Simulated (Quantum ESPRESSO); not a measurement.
**Habitual settings against a tight run: Mg6CdBi (Amm2, 8 atoms in the cell)**

Self-consistent single point.

```yaml
crystal:
  lattice:
    - [5.42821, 0.00000, 0.00000]
    - [0.00000, 3.28284, 5.50813]
    - [0.00000, -3.28284, 5.50813]
  atoms:
    - { symbol: Mg, position: [0.50000, 0.83325, 0.33421] }
    - { symbol: Mg, position: [0.50000, 0.33421, 0.83325] }
    - { symbol: Mg, position: [0.00000, 0.67137, 0.16377] }
    - { symbol: Mg, position: [0.00000, 0.16377, 0.67137] }
    - { symbol: Mg, position: [0.00000, 0.66685, 0.66685] }
    - { symbol: Mg, position: [0.00000, 0.16462, 0.16462] }
    - { symbol: Cd, position: [0.50000, 0.83250, 0.83250] }
    - { symbol: Bi, position: [0.50000, 0.33343, 0.33343] }
```

Level of theory: PBEsol, SSSP 1.1.2 efficiency (PBE) pseudopotentials (plane waves; Quantum ESPRESSO).

Base settings: ecutwfc = 45 Ry; ecutrho = 360 Ry; occupations = smearing; smearing = methfessel-paxton; degauss = 0.0036749 Ry; input_dft = pbesol; K_POINTS = automatic 4 3 3 0 0 0; conv_thr = 1e-10 Ry.

Tight run (finer mesh or higher cutoff; not a proven limit): ecutwfc: 45 Ry → 63 Ry; ecutrho: 360 Ry → 504 Ry; conv_thr: 1e-10 Ry → 7.3e-11 Ry; K_POINTS: automatic 4 3 3 0 0 0 → automatic 6 5 5 0 0 0. It gave Fermi level (on the code's own zero) 5.53 eV; pressure -2.45 GPa; largest force (vector length) 0.115 eV/Å.

Quick runs, as changes from the base:
- A: the base itself
- B: conv_thr: 1e-10 Ry → 7.3e-06 Ry; K_POINTS: automatic 4 3 3 0 0 0 → automatic 4 4 4 0 0 0
- C: ecutwfc: 45 Ry → 63 Ry; ecutrho: 360 Ry → default; degauss: 0.0036749 Ry → 0.0147 Ry; input_dft: pbesol → default; conv_thr: 1e-10 Ry → 7.3e-05 Ry; pseudopotentials: {Mg: Mg.pbe-n-kjpaw_psl.0.3.0.UPF, Cd: Cd.pbe-dn-rrkjus_psl.0.3.1.UPF, Bi: Bi_pbe_v1.uspp.F.UPF} → {Mg: Mg.upf, Cd: Cd.upf, Bi: Bi.upf}; K_POINTS: automatic 4 3 3 0 0 0 → automatic 1 1 1 0 0 0 [LDA (PW92)]

Energies are extrapolated to zero smearing width, which holds to low order in the width alone (under cold and Methfessel-Paxton smearing the free energy itself is taken).

Dashes: energy of C, another energy zero; time of C, under 30 s.

† marks runs with another functional, U, potentials or spin treatment: their distance from the tight run is not a convergence error alone.

The count of work is k-points × plane waves × bands × iterations; it is no time. Core times come from one kind of shared machine and are given to one figure; runs under 30 s give none.

The starting cell comes from a database of computed structures (which also holds hypothetical and non-ambient phases and stackings), without a prior relaxation at this level. Its lattice was rescaled by a random factor within 2.5 % of one.

```csv
run,energy less tight (meV/atom),largest miss in a force vector (eV/Å),count of work / tight,core time / tight (rough)
A,-19.3,0.245,0.22,0.4
B,24.9,0.207,0.21,0.3
C†,–,0.226,0.033,–
```

Among the runs at the tight run's level, the energy misses run from 19.3 to 24.9 meV/atom.

Left out of this page: 3 runs of the series outside the window shown, repeating another row's setting, or not comparable.
